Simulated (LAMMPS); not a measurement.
One boundary with several potentials: a symmetric tilt boundary about [001] in Ni (fcc), boundary plane (11 6 0) of one grain on (11 -6 0) of the other, Σ157.

Models:
- EAM-type CuNi.eam.alloy: classical force field (static), pair style eam/alloy, file CuNi.eam.alloy (LAMMPS); Onat and Durukanoglu, J Phys Cond Matt, 26, 035404 (2014)
- EAM-type smf7: classical force field (static), pair style eam, the elements' _smf7.eam files (smf7) (LAMMPS); Foiles, Phys Rev B 32, 7685 (1985)
- EAM-type universal-3 set of Foiles, Baskes and Daw: classical force field (static), pair style eam, the elements' _u3.eam files (universal-3 set of Foiles, Baskes and Daw) (LAMMPS); Foiles et al, Phys Rev B, 33, 7983 (1986)

```
potential                                              energy  excess volume  lattice constant
--------------------------------------------------  ---------  -------------  ----------------
EAM-type CuNi.eam.alloy                             1.19 J/m²         0.32 Å           3.520 Å
EAM-type smf7                                       1.45 J/m²         0.35 Å           3.520 Å
EAM-type universal-3 set of Foiles, Baskes and Daw  1.36 J/m²         0.37 Å           3.520 Å
```
